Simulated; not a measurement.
Consider Ag in the fcc (Cu type) structure (space group Fm-3m, No. 225; a = 4.105 Å).

The other end (x = 1) is Cu in the fcc (Cu type) structure (space group Fm-3m, No. 225): 11.44 Å³/atom, gap zero.

Calculations: r2SCAN (PAW; 500 eV plane waves; spin-orbit coupling left out).

Cu replaces a fraction x of Ag; each row is one arrangement (x, atoms in the cell, starting space group or random), fully relaxed.

One change was made to it. Results:

The deviation of the volume from the linear (Vegard-type) interpolation is +0.1 %; the mixing energy amounts to +0.08 eV/atom (to 0.01 eV only: unlike meshes or grids); the shortest interatomic distance shrinks by 0.215 Å (2.903 Å → 2.688 Å).

Name the change that was made.
(A) x(Cu) = 0.75, 4 atoms, Cmmm
(B) x(Cu) = 0.667, 3 atoms, P-3m1
(C) x(Cu) = 0.333, 3 atoms, I4/mmm
(D) x(Cu) = 0.25, 4 atoms, Cmmm
(E) x(Cu) = 0.5, 4 atoms, C2/m

C, x(Cu) = 0.333, 3 atoms, I4/mmm. For comparison, the shortest interatomic distance in the other runs: x(Cu) = 0.667, 3 atoms, P-3m1 gives 2.492 Å; x(Cu) = 0.75, 4 atoms, Cmmm gives 2.629 Å; x(Cu) = 0.5, 4 atoms, C2/m gives 2.477 Å; x(Cu) = 0.25, 4 atoms, Cmmm gives 2.820 Å.

Each cell is one ordered arrangement of few atoms, which overstates ordering effects compared with a random alloy. Stability against distortions was not tested. The final runs are not spin-polarised.
